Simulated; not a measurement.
Start from VPbO₃ (space group P4mm, No. 99; a = 3.752 Å, c = 4.733 Å; ferromagnetic). Axes: x, y, z lie along a, b, c of the conventional cell.

Method: PBEsol (PAW; 420 eV plane waves; no spin-orbit coupling), earlier PAW set.

For the base:

- Pressure = 0.0 GPa
- Largest site moment = 0.67 μB

Perturbation: the cell is compressed by 1.65 % along z with no lateral relaxation; the atoms relax in the strained cell.

Q: Predict the new pressure, largest site moment and largest internal atomic displacement.

A: The pressure (mean of the normal stresses, compression positive) goes from zero to 0.8 GPa; the largest site moment remains 0.67 μB; the largest internal atomic displacement comes out as 0.027 Å.

The magnetic state is the one reached from the starting moments; the real material's order can differ, and small cells can't hold many antiferromagnetic ones. Stability against distortions was not tested. No Hubbard U is applied, and correlation can decide whether such a compound is a metal.
